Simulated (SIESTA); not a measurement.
A self-consistent single point of BeI₂ (Ibam, 6 atoms in the cell) with SIESTA

Method: LDA PW92, numerical atomic orbitals DZP, PseudoDojo LDA standard norm-conserving potentials (rewritten from UPF to PSML) (SIESTA 5.4.2).

Input as run:

```
# files in the folder: I.psml Be.psml (PseudoDojo LDA standard)
SystemName  BeI2
SystemLabel bei2

NumberOfAtoms                6
NumberOfSpecies              2
%block ChemicalSpeciesLabel
  1 53 I
  2 4 Be
%endblock ChemicalSpeciesLabel
LatticeConstant              1.0 Bohr
%block LatticeVectors
    -5.692799950   10.692070413    5.702248581
     5.692799950  -10.692070413    5.702248581
     5.692799950   10.692070413   -5.702248581
%endblock LatticeVectors
AtomicCoordinatesFormat      Fractional
%block AtomicCoordinatesAndAtomicSpecies
     0.118110000    0.221310000    0.339420000  1
     0.881890000    0.778690000    0.660580000  1
     0.381890000    0.721310000    0.103200000  1
     0.618110000    0.278690000    0.896800000  1
     0.250000000    0.250000000    0.000000000  2
     0.750000000    0.750000000    0.000000000  2
%endblock AtomicCoordinatesAndAtomicSpecies

XC.functional                LDA
XC.authors                   PW92
PAO.BasisSize                DZP
PAO.EnergyShift              0.01 Ry
PAO.Polarization.NonPerturbative true
MeshCutoff                   350 Ry
%block kgrid.MonkhorstPack
    4   0   0  0.0
    0   4   0  0.0
    0   0   4  0.0
%endblock kgrid.MonkhorstPack
OccupationFunction           MP
OccupationMPOrder            1
ElectronicTemperature        2320.9 K

MaxSCFIterations             150
SCF.Mixer.Method             Broyden
SCF.Mixer.Weight             0.1
SCF.Mixer.History            6
SCF.DM.Tolerance             1.0E-04
Diag.ParallelOverK           true
WriteForces                  true
```

Output (repeated stretches shortened):

```
reinit: Reading from file input.fdf

reinit: System Name: BeI2
reinit: System Label: bei2

coor:   Atomic-coordinates input format  =     Fractional

siesta: Atomic coordinates (Bohr) and species
siesta:      2.51975   2.52568   0.00000  1        1
siesta:      3.17305   8.16639   5.70225  1        2
siesta:      2.51975  -2.52568   5.70225  1        3
siesta:      3.17305  13.21775   0.00000  1        4
siesta:      0.00000   0.00000   2.85112  2        5
siesta:      0.00000   0.00000   8.55337  2        6

siesta: System type = bulk

initatomlists: Number of atoms, orbitals, and projectors:      6    64   144

siesta: ******************** Simulation parameters ****************************
redata: Spin configuration                          = none
redata: Time-Reversal Symmetry                      = T
redata: Number of Atomic Species                    =        2
redata: Mesh Cutoff                                 =   350.0000 Ry
redata: Net charge of the system                    =     0.0000 |e|
redata: Min. number of SCF Iter                     =        0
redata: Max. number of SCF Iter                     =      150
redata: SCF convergence failure will abort job
redata: SCF mix quantity                            = Hamiltonian
redata: Mix DM or H after convergence               =   F
redata: Recompute H after scf cycle                 =   F
redata: Mix DM in first SCF step                    =   T
redata: No kicks to SCF
redata: DM Mixing Weight for Kicks                  =     0.5000
redata: Require Harris convergence for SCF          =   F
redata: Harris energy tolerance for SCF             =     0.000100 eV
redata: Require DM convergence for SCF              =   T
redata: DM tolerance for SCF                        =     0.000100
redata: Require EDM convergence for SCF             =   F
redata: EDM tolerance for SCF                       =     0.001000 eV
redata: Require H convergence for SCF               =   T
redata: Hamiltonian tolerance for SCF               =     0.001000 eV
redata: Require (free) Energy convergence for SCF   =   F
redata: (free) Energy tolerance for SCF             =     0.000100 eV
redata: Using DFT-D3 dispersion                     =   F
redata: Using Saved Data (generic)                  =   F
redata: Method of Calculation                       = Diagonalization
redata: Electronic Temperature                      =  2320.9000 K
redata: Number of TDED substeps                     =        3
redata: Dynamics option                             = Single-point calculation
redata: Save all siesta data in one NC              =   F
redata: ***********************************************************************

%block SCF.Mixers
  Broyden
%endblock SCF.Mixers

%block SCF.Mixer.Broyden
  # Mixing method
  method broyden

  # Mixing options
  weight 0.1000
  weight.linear 0.1000
  weight.prime 0.1000
  history 6
%endblock SCF.Mixer.Broyden

DM_history_depth set to one: no extrapolation allowed by default for geometry relaxation
Size of DM history Fstack: 1
Total number of electrons:    36.000000
Total ionic charge:    36.000000

* ProcessorY, Blocksize:    1  65

* Orbital distribution balance (max,min):    64    64

k-point displ. along   1 input, could be:     0.00    0.50
k-point displ. along   2 input, could be:     0.00    0.50
k-point displ. along   3 input, could be:     0.00    0.50
 Kpoints in:           48 . Kpoints trimmed:           44

siesta: k-grid: Number of k-points = 44
siesta: k-points from Monkhorst-Pack grid
siesta: k-cutoff (effective) =    12.050 Ang
siesta: k-point supercell and displacements
siesta: k-grid:     4     0     0      0.000
siesta: k-grid:     0     4     0      0.000
siesta: k-grid:     0     0     4      0.000

diag: Algorithm                                     = D&C
diag: Parallel over k                               =   F
diag: Use parallel 2D distribution                  =   F
diag: Parallel block-size                           = 65
diag: Parallel distribution                         =     1 x     1
diag: Used triangular part                          = Lower
diag: Absolute tolerance                            =  0.100E-15
diag: Orthogonalization factor                      =  0.100E-05
diag: Memory factor                                 =  1.0000

superc: Internal auxiliary supercell:     5 x     5 x     5  =     125
superc: Number of atoms, orbitals, and projectors:    750   8000  18000

                        Single-point calculation

superc: Internal auxiliary supercell:     5 x     5 x     5  =     125
superc: Number of atoms, orbitals, and projectors:    750   8000  18000

outcell: Unit cell vectors (Ang):
       -3.012500    5.658000    3.017500
        3.012500   -5.658000    3.017500
        3.012500    5.658000   -3.017500

outcell: Cell vector modules (Ang)   :    7.084732    7.084732    7.084732
outcell: Cell angles (23,13,12) (deg):    129.6721     74.0032    129.5827
outcell: Cell volume (Ang**3)        :    205.7298
new_DM -- step:     1
Initializing Density Matrix...

Attempting to read DM from file... Failed...
DM filled with atomic data:

InitMesh: MESH = 72 x 54 x 72 = 279936
InitMesh: Mesh cutoff (required, used) =   350.000   357.832 Ry

stepf: Methfessel-Paxton step function
       Using Hermite-Gauss polynomials of order  1

        iscf     Eharris(eV)        E_KS(eV)     FreeEng(eV)     dDmax    Ef(eV) dHmax(eV)
   scf:    1    -2148.150554    -2164.386032    -2164.385757  1.507684 -2.786698  9.046459
   scf:    2    -2168.238590    -2166.436985    -2166.423124  0.082895 -5.852984  6.451356
   scf:    3    -2169.069669    -2168.278489    -2168.278489  0.139108 -4.966843  1.020317
   scf:    4    -2168.320986    -2168.304880    -2168.304880  0.016674 -4.838877  0.326244
   scf:    5    -2168.324234    -2168.317783    -2168.317783  0.010702 -4.789657  0.245007
   scf:    6    -2168.318147    -2168.318002    -2168.318002  0.001718 -4.763480  0.185076
   scf:    7    -2168.319180    -2168.318681    -2168.318681  0.001687 -4.740769  0.087095
   scf:    8    -2168.318920    -2168.318846    -2168.318846  0.001418 -4.723069  0.009588
   scf:    9    -2168.318852    -2168.318850    -2168.318850  0.000335 -4.719504  0.000688
   scf:   10    -2168.318850    -2168.318850    -2168.318850  0.000015 -4.719449  0.000464

SCF Convergence by DM+H criterion
max |DM_out - DM_in|         :     0.0000148341
max |H_out - H_in|      (eV) :     0.0004641657
SCF cycle converged after 10 iterations

Using DM_out to compute the final energy and forces

siesta: E_KS(eV) =            -2168.3188

siesta: E_KS - E_eggbox =     -2168.3188

siesta: Atomic forces (eV/Ang):
     1   -0.129651   -0.095141    0.000173
     2    0.129651    0.095141   -0.000173
     3   -0.129666    0.095277    0.000119
     4    0.129666   -0.095277   -0.000119
     5    0.000012    0.000064    0.000027
     6   -0.000012   -0.000064   -0.000027
   Tot   -0.000000    0.000000   -0.000000
   Max    0.129666
   Res    0.075830    sqrt( Sum f_i^2 / 3N )
   Max    0.129666    constrained

Stress tensor Voigt[x,y,z,yz,xz,xy] (kbar):       28.15       28.90       30.59       -0.00        0.00       -0.00
(Free)E + p*V (eV/cell)    -2172.0700
Target enthalpy (eV/cell)    -2168.3188

siesta: Program's energy decomposition (eV):
siesta: Ebs     =      -766.389314
siesta: Eions   =      3048.748166
siesta: Ena     =       842.841552
siesta: Ekin    =       803.957270
siesta: Enl     =      -221.611794
siesta: Eso     =         0.000000
siesta: Edftu   =         0.000000
siesta: DEna    =        10.714814
siesta: DUscf   =         1.248201
siesta: DUext   =         0.000000
siesta: Ex      =      -486.980433
siesta: Ec      =       -69.740295
siesta: Exc     =      -556.720727
siesta: Eharris =     -2168.318850
siesta: Etot    =     -2168.318850
siesta: FreeEng =     -2168.318850

siesta: Atomic forces (eV/Ang):
siesta:      1   -0.129651   -0.095141    0.000173
siesta:      2    0.129651    0.095141   -0.000173
siesta:      3   -0.129666    0.095277    0.000119
siesta:      4    0.129666   -0.095277   -0.000119
siesta:      5    0.000012    0.000064    0.000027
siesta:      6   -0.000012   -0.000064   -0.000027
siesta: ----------------------------------------
siesta:    Tot   -0.000000    0.000000   -0.000000

siesta: Stress tensor (static) (eV/Ang**3):
siesta:     0.017570   -0.000000    0.000002
siesta:    -0.000000    0.018037   -0.000002
siesta:     0.000002   -0.000002    0.019093

siesta: Cell volume =        205.729831 Ang**3

siesta: Pressure (static):
siesta:                Solid            Molecule  Units
siesta:          -0.00019859         -0.00019117  Ry/Bohr**3
siesta:          -0.01823338         -0.01755229  eV/Ang**3
siesta:         -29.21308858        -28.12186264  kBar
```

The run converged in 10 iterations.

The starting cell comes from a database of published, mostly measured structures (it also holds non-ambient and calculated ones), without a prior relaxation at this level. Values carry the incompleteness of an atom-centred basis.
